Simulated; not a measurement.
ZnS held on (001) BeTe takes an in-plane strain of +4.05 % and relaxes by -4.83 % along the normal; a/√2 of the free crystal is 3.849 Å.

Level of theory: PBE (plane waves to 420 eV, PAW). Scalar-relativistic, without spin–orbit coupling. Its k-point mesh 8×8×6, Fermi–Dirac width 0.01 eV.

Find the Poisson ratio that this response implies and the critical thickness by Matthews and Blakeslee for 60° dislocations in a single layer, h = b (1 − ν/4) [ln(h/b) + 1] / [4π f (1 + ν)].

ε⊥/ε∥ = −2ν/(1 − ν) gives ν = 0.37 (an average over this finite strain, with about 0.1 % of mesh error in the strains). With b = a/√2 = 3.85 Å and f = 0.0405, iteration ends at h ≈ 10 Å. The formula is an equilibrium bound; grown layers often stay strained beyond it.
